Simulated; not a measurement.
Amorphous Si$_{32}$O$_{32}$, 64 atoms at 2.17 g/cm³, one PBE-relaxed geometry, zone centre. Methods: PBE, scalar-relativistic without spin-orbit coupling; r2SCAN, scalar-relativistic without spin-orbit coupling; HSE06, scalar-relativistic without spin-orbit coupling. Plane waves to 420 eV (r2SCAN 500 eV); exact exchange is cut at the cell's faces. PBE ran without spin polarisation. r2SCAN and HSE06 ran with it and ended with opposed local spins (no total moment, absolute magnetisation 1.1 and 1.4 μB per cell), so their shifts against PBE mix the change of functional with that of the spin state. The usual formal charges leave 64 electrons over, so the level spacing at the Fermi energy parts defect or band states and needn't be the band gap.

A CHGNet melt-quench gave the starting glass, which DFT then relaxed. O atoms were pushed apart under 1.9 Å during the dynamics, to hinder bonds among them. The hot cell started wider than the set density and was brought back towards it in steps. It is the lowest in DFT energy of 2 quenches. It is a model cell: composition and starting density were chosen by hand, and all elements were melted together. No dispersion term was used. Its density started from a set value of 2.17 and ended at 2.17 g/cm³. The quench (nominally 290 K/ps over its main leg) was far faster than any real one, so the model tends to hold more defects than a real film. Values belong to this one cell and scatter from quench to quench. The volume was held where the preparation left it and the shape relaxed, at a PBE pressure of -0.3 GPa (tension). On a 2×2×2 Γ-centred mesh force components of up to 0.28 eV/Å stay, since the relaxation ran on the zone centre alone.

The relaxation ran on the zone centre alone. At PBE the level spacing at the Fermi energy is 0.41 eV on a 2×2×2 Γ-centred mesh, and the spacing at the zone centre alone 0.68 eV.

### Question
What zone-centre spacing does r2SCAN give, roughly?

### Answer
0.77 eV (+0.09 eV against PBE).

### Question
What zone-centre spacing does HSE06 give, roughly?

### Answer
1.09 eV (+0.41 eV against PBE).

The highest filled and the lowest empty state spread over these numbers of atoms (participation numbers): PBE: 11.3 and 19.0; r2SCAN: 10.9 and 19.1; HSE06: 10.6 and 16.9.
